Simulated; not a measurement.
A run: Mo with a change (P = 1.8 GPa); PBE, PAW, 420 eV (spin-orbit coupling left out).

Input:

Input:
```yaml
crystal:
  lattice:
    - [-1.5803696019, 1.5803696019, 1.5803696019]
    - [1.5803696019, -1.5803696019, 1.5803696019]
    - [1.5803696019, 1.5803696019, -1.5803696019]
  atoms:
    - { symbol: Mo, position: [0, 0, 0] }
basis: { ecutwfc: 420, ecutrho_ratio: 4, xc_grid: 2, fft_grid_basis: typed }
kpoints: { mp_grid: { grid: [21, 21, 21] } }
hamiltonian:
  xc: pbe
  dispersion: none
  pseudopotentials: { kind: paw }
scf: { occupations: { method: fermi_dirac, width: 0.05 } }
relax: { f_tol: 0.01, max_steps: 60, cell: { stress_tol: 0.02, p_target: 1.8 } }
output: { forces: true, stress: true }
checkpoint: { write: state.ck, write_every: 1000 }
```

Output (explanatory and most iteration lines left out):

```
Relaxation: its limit of steps is 60 (relax.max_steps)
Pseudopotential: Mo, paw, valence charge 14
Crystal: 1 atoms, lattice volume = 15.788 Å³
Basis set: ecut = 420 eV, 321 PW (Γ), exchange–correlation on 40×40×40 points (8 copies of the dense FFT grid, shifted against one another)
Bands: 11, of which v1, the nominal top of the filled ones, is band 7 counted from 1 (6 counted from 0)
Symmetry: 48 space group operations
Space group: Im-3m (ITA 229), of the structure as read, at distance tolerance 2.5e-5 Å
k-points: 286 of 9261
Functional: x = pbe(κ = 0.804, μ = 0.2195149727645171), c = pbe(β = 0.06672455060314922)
SCF iter   1: F=—  HF=-4956.023068 eV  |F-HF|=—  |Δ(HF+E_count)|=         —  Δρ=2.61e-3  dr2=5.47e-4  ethr=1.77e-3  ⟨swp⟩=5.0  Hψ=18502  notcnv=0
SCF iter   2: F=—  HF=-4956.023049 eV  |F-HF|=—  |Δ(HF+E_count)|=   1.90e-5  Δρ=1.29e-3  dr2=1.01e-4  ethr=3.91e-6  ⟨swp⟩=2.7  Hψ=7293  notcnv=0
SCF 1 converged in 6 iterations: F = -4956.023066 eV  dr2 = 3.70e-9
relax step   1: F+E_penalty+E_count = -4956.02306564 eV  Δ(F+E_penalty+E_count) = +0.000e0 eV  max|allowed force component| = 0.000e0 eV/Å  Δτ_max = 0.0000 Å  P = -0.005 GPa  Ω = 15.788 Å³  (6 SCF iters, dr2 threshold 1.00e-7 eV, accepted)
[... steps on the carried basis left out ...]
relax step   5: F+E_penalty+E_count = -4956.02246542 eV  Δ(F+E_penalty+E_count) = +3.055e-5 eV  max|allowed force component| = 0.000e0 eV/Å  Δτ_max = 0.0000 Å  P = +1.802 GPa  Ω = 15.680 Å³  stress off target by 1.59e-3 GPa  SCF on the basis re-selected at this cell (its energy is not comparable with the rows above)  (4 SCF iters)
SCF converged after 4 iterations
Free energy (F): -4956.022465 eV
Internal energy: -4956.016567 eV  (E = F + TS)
E sigma→0 (E₀):  -4956.019516 eV
Entropy (-TS):   -0.005898 eV (-5.898 meV/atom)
Fermi energy:    21.062144 eV
--- Forces (eV/Å), atoms counted from 1 ---
  atom   1  Mo    -0.00000000     0.00000000    -0.00000000
--- Stress (GPa, compression-positive) ---
        1.801592       0.000000      -0.000000
        0.000000       1.801592      -0.000000
       -0.000000      -0.000000       1.801592
  P = ⅓ Tr σ = 1.8016 GPa (18.016 kbar)
--- Relaxed structure (4 steps of the walk, 3 accepted, 1 SCFs on fresh bases) ---
  cell:  # Å, volume = 15.6804 Å³
    - [-1.5767593276826164, 1.5767593276826164, 1.5767593276826164]
    - [1.5767593276826164, -1.5767593276826164, 1.5767593276826164]
    - [1.5767593276826164, 1.5767593276826164, -1.5767593276826164]
  atoms:
    - { symbol: Mo, position: [0.0, 0.0, 0.0] }
```

Each relaxation kept the symmetry of its starting cell; stability was not tested.
